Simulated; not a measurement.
**A computed series for PbS: response to strain**

Start from PbS (space group Cmcm, No. 63; a = 4.129 Å, b = 11.735 Å, c = 4.259 Å; a cell from a computed database, its experimental status unchecked; a layered crystal, its Pb–S double layers stacked along b). Axes: x, y, z lie along a, b, c of the conventional cell.

Strains are applied to the cell and any free atomic positions relax; under biaxial strain the out-of-plane vector relaxes too.

Method: r2SCAN+rVV10 (plane waves to 500 eV, PAW, no SOC).

```json
[
 {"biaxial strain, plane normal [001], relaxed out of plane (%)": "-3.75", "out-of-plane strain (%)": "3.19"},
 {"biaxial strain, plane normal [001], relaxed out of plane (%)": "-3.29", "out-of-plane strain (%)": "2.75"},
 {"biaxial strain, plane normal [001], relaxed out of plane (%)": "-1.57", "out-of-plane strain (%)": "?"},
 {"biaxial strain, plane normal [001], relaxed out of plane (%)": "-1.23", "out-of-plane strain (%)": "0.96"},
 {"biaxial strain, plane normal [001], relaxed out of plane (%)": "0", "out-of-plane strain (%)": "0.00"}
]
```

**Question.** Fit ε⊥ = −νε + γε² (strains in %) to the rows shown and predict the withheld row.

**Answer.** Least squares on the printed values gives ν = 0.74 (the biaxial Poisson response) and γ = 0.028 (largest residual 0.00 %); this predicts 1.24 %, and the run gives 1.24 %, in agreement.

Whether these cells are dynamically stable was not tested. This is not the structure that PbS has at room temperature and ambient pressure.

The program is an electronic-structure code.
